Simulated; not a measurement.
Reference: MoS2 (R3m), PBEsol+D3BJ, rigid bands (plane waves, PAW, scalar-relativistic); axes and stresses refer to this cell.

```yaml
crystal:
  lattice:
    - [1.55784, 0.89942, 5.78523]
    - [-1.55784, 0.89942, 5.78523]
    - [0.00000, -1.79884, 5.78523]
  atoms:
    - { symbol: Mo, position: [0.99973, 0.99973, 0.99973] }
    - { symbol: S, position: [0.42298, 0.42298, 0.42298] }
    - { symbol: S, position: [0.24330, 0.24330, 0.24330] }
```

The Seebeck coefficient, n-type 1e19 cm⁻³ is -375 μV/K, the electron mass along z comes out as 0.44 mₑ and the electron conductivity mass is 0.57 mₑ.

Problem. Change: functional PBE+D3BJ, cell relaxed with it. What happens to Seebeck coefficient, n-type 1e19 cm⁻³, electron mass along z, electron conductivity mass?

Solution. Seebeck coefficient, n-type 1e19 cm⁻³ rises in size to -393 μV/K; electron mass along z increases to 0.53 mₑ; electron conductivity mass increases to 0.66 mₑ.

Problem. Change: functional r2SCAN on the same cell. What happens to Seebeck coefficient, n-type 1e19 cm⁻³, electron mass along z, electron conductivity mass?

Solution. Seebeck coefficient, n-type 1e19 cm⁻³ moves little, to -377 μV/K; electron mass along z moves little, to 0.45 mₑ; electron conductivity mass moves little, to 0.58 mₑ.

Masses are for dilute carriers at 300 K, harmonic means over directions unless an axis is named. Seebeck coefficients are for the stated density at 300 K, with one relaxation time for all states and whether or not that doping can be reached. Spin-orbit coupling is left out unless a row names it. 

MoS2 (R3m) is not the form stable at room temperature and pressure; it is a metastable, high-pressure, high- or low-temperature or hypothetical form. PBEsol with a dispersion correction tends to overbind, so the cell can be several per cent short, in bad cases over ten, which usually narrows a gap: MoS2 (R3m).
